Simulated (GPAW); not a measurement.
## A self-consistent single point of Re (P6_3/mmc, 4 atoms in the cell) with GPAW

Method: PBE, GPAW PAW datasets PBE (gpaw-data 1.0.1) (plane waves; GPAW).

Input as run:

```python
from ase import Atoms
from ase.units import GPa
from gpaw import GPAW

atoms = Atoms(['Re', 'Re', 'Re', 'Re'],
              cell=[[2.768326, 0.000000, 0.000000],
                    [-1.384163, 2.397441, 0.000000],
                    [0.000000, 0.000000, 8.945107]],
              scaled_positions=[[0.000000, 0.000000, 0.000000],
                                [0.000000, 0.000000, 0.500000],
                                [0.333333, 0.666667, 0.250000],
                                [0.666667, 0.333333, 0.750000]],
              pbc=True)

calc = GPAW(mode={'name': 'pw', 'ecut': 550},
            xc='PBE',
            kpts=(11, 11, 3),
            occupations={'name': 'fermi-dirac', 'width': 0.05},
            nbands=-10,
            convergence={'density': 1e-05, 'energy': 1e-05},
            symmetry={'symmorphic': False, 'tolerance': 0.0005},
            maxiter=150,
            txt='-')

atoms.calc = calc

energy = atoms.get_potential_energy()
print('Energy (eV):', round(energy, 6))
forces = atoms.get_forces()
print('Forces (eV/Ang):')
print(forces.round(5))
stress = atoms.get_stress()
print('Stress (GPa, Voigt):', (stress / GPa).round(4))
```

Output (repeated stretches shortened):

```
Input parameters:
  convergence: {density: 1e-05,
                energy: 1e-05}
  kpts: [11 11  3]
  maxiter: 150
  mode: {ecut: 550,
         name: pw}
  nbands: -10
  occupations: {name: fermi-dirac,
                width: 0.05}
  symmetry: {symmorphic: False,
             tolerance: 0.0005}
  xc: PBE

species:
  Re:
    name: Rhenium
    Z: 75.0
    valence: 13
    core: 62
    charge: 0.0
    file: Re.PBE.gz

    # Using partial waves for Re as LCAO basis

Reference energy: -1814750.222063  # eV

Spin-paired calculation

Convergence criteria:
 Maximum [total energy] change in last 3 cyles: 1e-05 eV / valence electron
 Maximum integral of absolute [dens]ity change: 1e-05 electrons / valence electron
 Maximum integral of absolute [eigenst]ate change: 4e-08 eV^2 / valence electron
 Maximum number of scf [iter]ations: 150

Symmetries present (total): 24
Symmetries with fractional translations: 12
363 k-points: 11 x 11 x 3 Monkhorst-Pack grid
32 k-points in the irreducible part of the Brillouin zone
       k-points in crystal coordinates                weights
   0:     0.00000000    0.00000000    0.00000000          1/363
   1:     0.00000000    0.00000000    0.33333333          2/363
   2:     0.09090909    0.00000000    0.00000000          6/363
   [... 7 lines left out ...]
          ...
  31:     0.45454545    0.45454545    0.33333333         12/363

Wave functions: Plane wave expansion
  Cutoff energy: 550.000 eV
  Number of coefficients (min, max): 1715, 1756
  Pulay-stress correction: 0.000000 eV/Ang^3 (de/decut=0.000000)

Occupation numbers: Fermi-Dirac:
  width: 0.0500  # eV

Eigensolver

Densities:
  Coarse grid: 15*15*50 grid
  Fine grid: 30*30*100 grid
  Total Charge: 0.000000

Density mixing:
  Method: separate
  Backend: pulay
  Linear mixing parameter: 0.05
  old densities: 5
  Damping of long wavelength oscillations: 50

Hamiltonian:
  XC and Coulomb potentials evaluated on a 30*30*100 grid
  External potential:
    NoExternalPotential

XC parameters: PBE with 2 nearest neighbor stencil

Number of atoms: 4
Number of atomic orbitals: 48
Number of bands in calculation: 36
Number of valence electrons: 52
Bands to converge: occupied

Density initialized from atomic densities
  36 bands from LCAO basis set

Atomic positions and initial magnetic moments

Positions:
   0 Re     0.000000    0.000000    0.000000    ( 0.0000,  0.0000,  0.0000)
   1 Re     0.000000    0.000000    4.472554    ( 0.0000,  0.0000,  0.0000)
   2 Re    -0.000001    1.598295    2.236277    ( 0.0000,  0.0000,  0.0000)
   3 Re     1.384164    0.799146    6.708830    ( 0.0000,  0.0000,  0.0000)

Unit cell:
           periodic     x           y           z      points  spacing
  1. axis:    yes    2.768326    0.000000    0.000000    15     0.1598
  2. axis:    yes   -1.384163    2.397441    0.000000    15     0.1598
  3. axis:    yes    0.000000    0.000000    8.945107    50     0.1789

  Lengths:   2.768326   2.768326   8.945107
  Angles:   90.000000  90.000000 119.999996

Effective grid spacing dv^(1/3) = 0.1741

     iter     time        total  log10-change:
                         energy   eigst   dens
iter:   1 --:--:--   -47.360767
iter:   2 --:--:--   -47.338679   -0.93  -1.36
iter:   3 --:--:--   -47.761697   -1.73  -1.35
iter:   4 --:--:--   -47.563127   -0.50  -1.28
iter:   5 --:--:--   -47.519395   -2.00  -1.56
iter:   6 --:--:--   -47.332103   -2.63  -1.55
   [... 2 lines left out ...]
iter:   9 --:--:--   -46.652966   -3.52  -2.20
iter:  10 --:--:--   -46.627381   -2.91  -2.23
iter:  11 --:--:--   -46.639395   -2.61  -2.51
iter:  12 --:--:--   -46.637262   -3.42  -2.51
iter:  13 --:--:--   -46.637336   -4.60  -3.27
iter:  14 --:--:--   -46.637418c  -4.68  -3.35
iter:  15 --:--:--   -46.637332c  -5.18  -3.36
iter:  16 --:--:--   -46.637337c  -6.18  -3.97
iter:  17 --:--:--   -46.637345c  -5.83  -3.99
iter:  18 --:--:--   -46.637336c  -6.39  -3.92
iter:  19 --:--:--   -46.637334c  -7.27  -4.30
iter:  20 --:--:--   -46.637334c  -8.03c -4.34
iter:  21 --:--:--   -46.637335c  -7.05  -4.38
iter:  22 --:--:--   -46.637335c  -8.17c -4.83
iter:  23 --:--:--   -46.637334c  -8.73c -4.87
iter:  24 --:--:--   -46.637334c  -9.04c -4.91
iter:  25 --:--:--   -46.637334c  -8.65c -4.96
iter:  26 --:--:--   -46.637334c  -9.04c -5.11c

Converged after 26 iterations.

Dipole moment: (0.000000, -0.000000, 0.000000) |e|*Ang

Energy contributions relative to reference atoms: (reference = -1814750.222063)

Kinetic:        +11.561250
Potential:      -18.528718
External:        +0.000000
XC:             -39.940752
Entropy (-ST):   -0.024654
Local:           +0.283213
SIC:             +0.000000
--------------------------
Free energy:    -46.649662
Extrapolated:   -46.637334

Showing only first 2 kpts
 Kpt  Band  Eigenvalues  Occupancy
  0    24     13.08588    2.00000
  0    25     13.19427    2.00000
  0    26     13.19428    2.00000
  0    27     14.76565    0.00012

  1    24     12.91196    2.00000
  1    25     12.99347    2.00000
  1    26     12.99347    2.00000
  1    27     13.92030    1.99843

Fermi level: 14.27768

No gap
No difference between direct/indirect transitions
Energy (eV): -46.637334

Forces in eV/Ang:
  0 Re    0.00000    0.00000    0.00000
  1 Re    0.00000    0.00000    0.00000
  2 Re    0.00000    0.00000   -0.00000
  3 Re    0.00000   -0.00000   -0.00000

Stress tensor:
    -0.010296     0.000000     0.000000
    -0.000000    -0.010296    -0.000000
     0.000000    -0.000000    -0.013392
Stress (GPa, Voigt): [-1.6495 -1.6495 -2.1456 -0.      0.      0.    ]
```

The run converged in 26 iterations. GPAW prints stress with tension positive.

The cell is a hypothetical double-hcp stacking (ABAC) of rhenium; the real metal is hcp (AB, two atoms in the cell), with the same space group. The starting cell comes from a database of computed structures, without a prior relaxation at this level. Its lattice was rescaled by a random factor within 2.5 % of one. Spin-orbit coupling is off. Spin polarisation is off.

Cost on one core of a shared machine: roughly 30 s.
